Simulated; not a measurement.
System: YN (model structure, started from the GeS type, Fm-3m, No. 225, 8 atoms in the cell). Method: r²SCAN (PAW).

Run with plane-wave cutoff 560 eV, 4×10×10 k mesh (along the axes of the cell as run), Fermi–Dirac smearing 0.01 eV, scalar-relativistic PAW data made under PBE.

Cell (relaxed with PBEsol):

YN is taken in the cubic space group Fm-3m (No. 225), the rock salt structure, Pearson symbol cF8. Conventional cell: a = b = c = 4.856 Å, α = β = γ = 90.00°. Y on 4a sees 6 N at 2.428 Å (octahedral). N on 4b has 6 Y at 2.428 Å (octahedral). (Neighbours: up to the widest gap in distance over summed covalent radii, below 1.35, at either atom; cation-cation and far metal-metal contacts left out.)

### Question
Predict the band gap.

### Answer

* **band gap**: 0.54 eV

Note: cell and atoms aren't relaxed at this level (pressure 4.3 GPa).

Spin–orbit coupling is not included.

Computed values are for the static lattice.

It cost very roughly 70 core-seconds of CPU time.

A model structure was made by putting elements into a prototype or built by hand; here it ended with the formula and space group of a phase in our tables.
